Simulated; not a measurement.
Effect of biaxial strain −1.86 %, plane normal [001], relaxed out of plane on TaS2

Start from TaS₂ in the CdI2 type structure (space group P-3m1, No. 164; a = 3.369 Å, c = 5.948 Å; layered, stacked along the Cartesian z axis; relaxed with 0.1 eV smearing). Axes: x lies along a and z along c of the hexagonal cell.

Now apply this change: biaxial strain −1.86 %, plane normal [001], relaxed out of plane (Cartesian); in-plane vectors clamped, the third vector and the atoms free.

Level of theory: r2SCAN+rVV10 (plane waves to 500 eV, PAW, spin-orbit coupling left out). Γ-centred 20×20×10 mesh, Fermi–Dirac width 0.1 eV.

```csv
quantity,base,changed,shift
volume per atom,19.48 Å³,18.94 Å³,-0.54 Å³
space group,P-3m1 (No. 164),P-3m1 (No. 164),–
shortest interatomic distance,2.467 Å,2.456 Å,-0.011 Å
"pressure (mean of the normal stresses, compression positive)",0.0 GPa,2.8 GPa,+2.8 GPa
band gap,zero,zero,–
out-of-plane strain,–,+0.94 %,–
mean in-plane stress (compression positive),–,+4.2 GPa,–
```

Final structure (turned so that z lies along the plane normal):

```
TaS2
1.0
    3.30596     0.00000     0.00000
    1.65298     2.86305     0.00000
    0.00000     0.00000     6.00369
Ta S
1 2
Direct
  0.00000   0.00000   0.00000
  0.33333   0.33333   0.25734
  0.66667   0.66667   0.74266
```

Stability against distortions was not tested. All final runs are without spin polarisation. An odd electron count without spin: TaS2.

The program is a code for electronic structure.
